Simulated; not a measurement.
Here is the system:

```
CELL_PARAMETERS angstrom
      0.00000     2.76893     2.76893
      2.76893     0.00000     2.76893
      2.76893     2.76893     0.00000
ATOMIC_POSITIONS crystal
  Ge 0.00000 0.00000 0.00000
  Ge 0.25000 0.25000 0.25000
```

No spin polarisation.

Level of theory: Kohn–Sham DFT with the LDA functional, run with PAW and 420 eV plane waves, scalar-relativistic without spin-orbit coupling. Settings: 14×14×14 k-points, 0.05 eV Fermi–Dirac smearing.

Question: Predict the electron mass, band gap, gap character and space group.

Answer: 
```json
{
  "electron_mass": "1.7 mₑ along k, 0.075 mₑ across (at L)",
  "band_gap": "0.25 eV",
  "gap_character": "indirect, Γ → L",
  "space_group": "Fd-3m (No. 227)"
}
```

The cells carry an imposed strain or load. Masses are band curvatures over ±0.01 Å⁻¹ around the edge. Along k means along the line from Γ to the band edge. Stability against distortions was not tested. The cell was made from Ge in the diamond structure (space group Fd-3m, No. 227) by this change: isotropic strain −1.50 %. A zero or small gap of Ge can be the functional's error rather than a property of the material.
